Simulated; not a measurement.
Mo: response to strain

The parent structure is Mo in the bcc (W type) structure (space group Im-3m, No. 229; a = 3.1611 Å; relaxed with 0.1 eV smearing). Axes: x, y, z lie along the cube axes.

Strains are applied to the cell and any free atomic positions relax.

Calculations: PBE/PAW, spin-orbit coupling left out.

Notes on the quantities. energy relative to the base: free energy F; pressure: mean of the normal stresses, compression positive.

| change | energy relative to the base | shortest interatomic distance | pressure |
|---|---|---|---|
| base | 0 meV/atom | 5.173 bohr | 0.0 GPa |
| uniaxial strain ε_zz = −3.00 % | +22 meV/atom | 5.122 bohr | 8.5 GPa |
| uniaxial strain ε_zz = −2.50 % | +15 meV/atom | 5.131 bohr | 7.0 GPa |
| uniaxial strain ε_zz = −2.00 % | +9.4 meV/atom | 5.139 bohr | 5.5 GPa |
| uniaxial strain ε_zz = −1.50 % | +5.3 meV/atom | 5.148 bohr | 4.1 GPa |
| uniaxial strain ε_zz = +0.50 % | +0.6 meV/atom | 5.182 bohr | -1.3 GPa |
| uniaxial strain ε_zz = +1.00 % | ? | ? | ? |
| uniaxial strain ε_zz = +2.00 % | +8.7 meV/atom | 5.208 bohr | -4.9 GPa |
| uniaxial strain ε_zz = +2.50 % | +13 meV/atom | 5.217 bohr | -6.0 GPa |
| uniaxial strain ε_zz = +3.00 % | +19 meV/atom | 5.226 bohr | -7.1 GPa |

Task: What belongs in the blanks?

Result: 
- uniaxial strain ε_zz = +1.00 %, energy relative to the base: +2.2 meV/atom
- uniaxial strain ε_zz = +1.00 %, shortest interatomic distance: 5.191 bohr
- uniaxial strain ε_zz = +1.00 %, pressure: -2.5 GPa

Whether these cells are dynamically stable was not tested. All final runs are without spin polarisation.
